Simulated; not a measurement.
**Response to strain in Mg3Sb2**

Take Mg3Sb2 (space group P-3m1, No. 164; a = 4.596 Å, c = 7.272 Å) as the base. Axes: x lies along a and z along c of the hexagonal cell.

Strains are applied to the cell and any free atomic positions relax; under biaxial strain the out-of-plane vector relaxes too.

All numbers come from Kohn–Sham DFT with the PBE functional, run with PAW and 420 eV plane waves, scalar-relativistic without spin-orbit coupling, earlier PAW set.

Notes on the quantities. pressure: mean of the normal stresses, compression positive.

| variant | band gap | volume per atom | pressure |
|---|---|---|---|
| base | 0.15 eV | 26.60 Å³ | 0.0 GPa |
| biaxial strain +1.88 %, plane normal [001], relaxed out of plane | zero | 27.32 Å³ | -1.1 GPa |
| biaxial strain +2.38 %, plane normal [001], relaxed out of plane | zero | 27.50 Å³ | -1.4 GPa |
| biaxial strain +4.31 %, plane normal [001], relaxed out of plane | zero | 28.19 Å³ | -2.2 GPa |
| biaxial strain +4.32 %, plane normal [001], relaxed out of plane | zero | 28.19 Å³ | -2.2 GPa |
| isotropic strain +0.65 % | 0.13 eV | 27.13 Å³ | -0.78 GPa |
| isotropic strain +2.12 % | 0.09 eV | 28.33 Å³ | -2.30 GPa |
| isotropic strain +5.68 % | zero | 31.40 Å³ | -4.8 GPa |

With Sb present, leaving out spin-orbit coupling can change the band edges. Stability against distortions was not tested. All final runs are without spin polarisation. The zero or small gap of Mg3Sb2 can change with the level of theory.
